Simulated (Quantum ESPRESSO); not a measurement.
## A self-consistent single point of HfP2O7 (P-1, 20 atoms in the cell) with Quantum ESPRESSO

Method of the run: PBEsol, PseudoDojo standard norm-conserving (PBESOL) pseudopotentials (plane waves; Quantum ESPRESSO).

Input as run:

```fortran
&CONTROL
    calculation = 'scf'
    outdir = './tmp/'
    pseudo_dir = './'
    tprnfor = .true.
    tstress = .true.
/
&SYSTEM
    ibrav = 0
    celldm(1) = 9.4931525706
    nat = 20
    ntyp = 3
    ecutwfc = 85
    occupations = 'smearing'
    smearing = 'gauss'
    degauss = 0.00147
/
&ELECTRONS
    conv_thr = 1.0d-9
/
ATOMIC_SPECIES
Hf   178.4900  Hf.upf
P     30.9738  P.upf
O     15.9990  O.upf
ATOMIC_POSITIONS {crystal}
Hf    0.0000000000    0.0000000000    0.0000000000
Hf    0.5000000000    0.5000000000    0.5000000000
P     0.4985400000    0.1340100000    0.7602000000
P     0.5014600000    0.8659900000    0.2398000000
P     0.1259000000    0.7518100000    0.6886600000
P     0.8741000000    0.2481900000    0.3113400000
O     0.3308900000    0.1709000000    0.8945200000
O     0.6691100000    0.8291000000    0.1054800000
O     0.0527900000    0.7732000000    0.8586500000
O     0.9472100000    0.2268000000    0.1413500000
O     0.7413000000    0.0606900000    0.8206200000
O     0.2587000000    0.9393100000    0.1793800000
O     0.3116300000    0.6182000000    0.6717000000
O     0.6883700000    0.3818000000    0.3283000000
O     0.5850700000    0.3069400000    0.6582300000
O     0.4149300000    0.6930600000    0.3417700000
O     0.2981000000    0.9649300000    0.6427300000
O     0.7019000000    0.0350700000    0.3572700000
O     0.8729700000    0.6958300000    0.5708200000
O     0.1270300000    0.3041700000    0.4291800000
K_POINTS {automatic}
4 3 2  0 0 0
CELL_PARAMETERS {alat}
   1.0000000000     0.0000000000     0.0000000000
  -0.3792465901     1.3606189635     0.0000000000
  -0.1241245252    -0.0863439473     1.6679850544
```

Output, abridged:

```
     Message from routine setup:
     using ibrav=0 with symmetry is DISCOURAGED, use correct ibrav instead
     G-vector sticks info
     --------------------
     sticks:   dense  smooth     PW     G-vecs:    dense   smooth      PW
     Sum        3313    3313    905               205503   205503   29347

     bravais-lattice index     =            0
     lattice parameter (alat)  =       9.4932  a.u.
     unit-cell volume          =    1941.6013 (a.u.)^3
     number of atoms/cell      =           20
     number of atomic types    =            3
     number of electrons       =       128.00
     number of Kohn-Sham states=           77
     kinetic-energy cutoff     =      85.0000  Ry
     charge density cutoff     =     340.0000  Ry
     scf convergence threshold =      1.0E-09
     mixing beta               =       0.7000
     number of iterations used =            8  plain     mixing
     Exchange-correlation= PBESOL
                           (   1   4  10   8   0   0   0)

     crystal axes: (cart. coord. in units of alat)
               a(1) = (   1.000000   0.000000   0.000000 )
               a(2) = (  -0.379247   1.360619   0.000000 )
               a(3) = (  -0.124125  -0.086344   1.667985 )

     reciprocal axes: (cart. coord. in units 2 pi/alat)
               b(1) = (  1.000000  0.278731  0.088844 )
               b(2) = ( -0.000000  0.734960  0.038045 )
               b(3) = (  0.000000 -0.000000  0.599526 )

     ./Hf.upf
     Pseudo is Norm-conserving + core correction, Zval = 12.0
     Using radial grid of 1656 points,  8 beta functions with:

     ./P.upf
     Pseudo is Norm-conserving + core correction, Zval =  5.0
     Using radial grid of 1298 points,  6 beta functions with:

     ./O.upf
     Pseudo is Norm-conserving + core correction, Zval =  6.0
     Using radial grid of  936 points,  5 beta functions with:

     atomic species   valence    mass     pseudopotential
   [... lines left out ...]
        k(    1) = (   0.0000000   0.0000000   0.0000000), wk =   0.0833333
        k(    2) = (   0.0000000   0.0000000  -0.2997629), wk =   0.0833333
        k(    3) = (   0.0000000   0.2449865   0.0126818), wk =   0.1666667
        k(    4) = (   0.0000000   0.2449865  -0.2870810), wk =   0.1666667
        k(    5) = (   0.2500000   0.0696827   0.0222111), wk =   0.1666667
        k(    6) = (   0.2500000   0.0696827  -0.2775518), wk =   0.1666667
        k(    7) = (   0.2500000   0.3146693   0.0348929), wk =   0.1666667
        k(    8) = (   0.2500000   0.3146693  -0.2648699), wk =   0.1666667
        k(    9) = (   0.2500000  -0.1753038   0.0095293), wk =   0.1666667
        k(   10) = (   0.2500000  -0.1753038  -0.2902336), wk =   0.1666667
        k(   11) = (  -0.5000000  -0.1393655  -0.0444222), wk =   0.0833333
        k(   12) = (  -0.5000000  -0.1393655  -0.3441851), wk =   0.0833333
        k(   13) = (  -0.5000000   0.1056211  -0.0317404), wk =   0.1666667
        k(   14) = (  -0.5000000   0.1056211  -0.3315033), wk =   0.1666667

     Dense  grid:   205503 G-vectors     FFT dimensions: (  60,  80,  96)

     Initial potential from superposition of free atoms

     starting charge     127.9960, renormalised to     128.0000
     Self-consistent Calculation

     iteration #  1     ecut=    85.00 Ry     beta= 0.70
     Davidson diagonalization with overlap
     ethr =  1.00E-02,  avg # of iterations =  4.3

     total energy              =    -741.94718217 Ry
     estimated scf accuracy    <       5.09768900 Ry

     iteration #  2     ecut=    85.00 Ry     beta= 0.70
     Davidson diagonalization with overlap
     ethr =  3.98E-03,  avg # of iterations =  3.0

     total energy              =    -743.45938964 Ry
     estimated scf accuracy    <       4.07577419 Ry

     iteration #  3     ecut=    85.00 Ry     beta= 0.70
     Davidson diagonalization with overlap
     ethr =  3.18E-03,  avg # of iterations =  2.0

     total energy              =    -744.16935755 Ry
     estimated scf accuracy    <       0.11467077 Ry

   [... 9 blocks of this kind left out ...]

     iteration # 13     ecut=    85.00 Ry     beta= 0.70
     Davidson diagonalization with overlap
     ethr =  7.94E-12,  avg # of iterations =  3.0

     total energy              =    -744.22096439 Ry
     estimated scf accuracy    <          4.5E-09 Ry

     iteration # 14     ecut=    85.00 Ry     beta= 0.70
     Davidson diagonalization with overlap
     ethr =  3.55E-12,  avg # of iterations =  2.6
     End of self-consistent calculation

          k = 0.0000 0.0000 0.0000 ( 25659 PWs)   bands (ev):

   -57.5546 -57.5263 -26.3837 -26.3508 -26.3427 -26.3338 -26.3182 -26.2998
   -18.3527 -18.1681 -17.0054 -16.8232 -15.6609 -15.4268 -15.2225 -14.9455
   -14.8863 -14.8634 -14.7134 -14.6335 -14.5896 -14.5546  -6.8668  -6.4832
    -5.1150  -3.8864  -3.7038  -3.4137  -3.1800  -3.0769  -2.9621  -2.6814
    -2.5319  -2.2541  -1.7430  -1.7255  -1.6648  -1.0815  -0.8667  -0.7472
    -0.6147  -0.5619  -0.2078   0.1308   0.2961   0.3236   0.5894   0.6104
     0.9429   0.9574   1.0383   1.1380   1.1389   1.3032   1.5622   1.6114
     1.6778   1.8646   1.9322   2.2264   2.2745   2.3882   2.5280   2.5930
     8.2735   8.3296   8.5243   8.6065   8.6689   8.8610   9.0492  10.7800
    11.1953  11.5082  11.8808  12.0029  12.1162

          k = 0.0000 0.0000-0.2998 ( 25666 PWs)   bands (ev):

   -57.5546 -57.5263 -26.3836 -26.3504 -26.3430 -26.3339 -26.3182 -26.2998
   -18.2751 -18.2534 -16.9203 -16.9176 -15.6085 -15.5581 -14.9394 -14.9358
   -14.8853 -14.8713 -14.8008 -14.7332 -14.5873 -14.5657  -6.7534  -6.6029
    -4.6002  -4.5858  -3.7380  -3.5716  -3.1462  -3.1143  -2.7285  -2.6095
    -2.4269  -2.0525  -1.9656  -1.9054  -1.5429  -1.2630  -0.8034  -0.5610
    -0.4731  -0.4385  -0.2096   0.1360   0.2333   0.4716   0.6263   0.6731
     0.7329   0.7841   0.9501   1.1540   1.2001   1.3776   1.4604   1.5243
     1.6938   1.8620   1.9647   2.0923   2.3000   2.3097   2.6071   2.6389
     8.4233   8.4443   8.5306   8.5666   8.6579   8.7404   9.8196   9.8600
    11.3080  11.3544  11.5287  11.7506  12.1364

   [... 12 blocks of this kind left out ...]

     the Fermi energy is     3.6452 ev

!    total energy              =    -744.22096439 Ry
     estimated scf accuracy    <          1.2E-10 Ry
     smearing contrib. (-TS)   =      -0.00000000 Ry
     internal energy E=F+TS    =    -744.22096439 Ry

     The total energy is F=E-TS. E is the sum of the following terms:
     one-electron contribution =    -460.95729731 Ry
     hartree contribution      =     285.79646107 Ry
     xc contribution           =    -190.42790945 Ry
   [... lines left out ...]
     atom    8 type  3   force =     0.01112824   -0.00214011   -0.01139133
     atom    9 type  3   force =    -0.00611761    0.00126153    0.01547077
     atom   10 type  3   force =     0.00611761   -0.00126153   -0.01547077
     atom   11 type  3   force =     0.01548771   -0.00471547    0.00647241
     atom   12 type  3   force =    -0.01548771    0.00471547   -0.00647241
     atom   13 type  3   force =     0.01339645   -0.01054450   -0.00250034
     atom   14 type  3   force =    -0.01339645    0.01054450    0.00250034
     atom   15 type  3   force =     0.00054648    0.01463982   -0.01042320
     atom   16 type  3   force =    -0.00054648   -0.01463982    0.01042320
     atom   17 type  3   force =    -0.00044578    0.00287425   -0.01116833
     atom   18 type  3   force =     0.00044578   -0.00287425    0.01116833
     atom   19 type  3   force =    -0.01291288   -0.00466469   -0.01127340
     atom   20 type  3   force =     0.01291288    0.00466469    0.01127340

     Total force =     0.063411     Total SCF correction =     0.000028

          total   stress  (Ry/bohr**3)                   (kbar)     P=       19.27
   0.00013747  -0.00001533  -0.00000007           20.22       -2.26       -0.01
  -0.00001533   0.00011401  -0.00001108           -2.26       16.77       -1.63
  -0.00000007  -0.00001108   0.00014149           -0.01       -1.63       20.81

   JOB DONE.
```

The run converged in 14 iterations.

The starting cell comes from a database of computed structures (which also holds hypothetical and non-ambient phases and stackings), without a prior relaxation at this level.

Cost on one core of a shared machine: roughly 10 min.
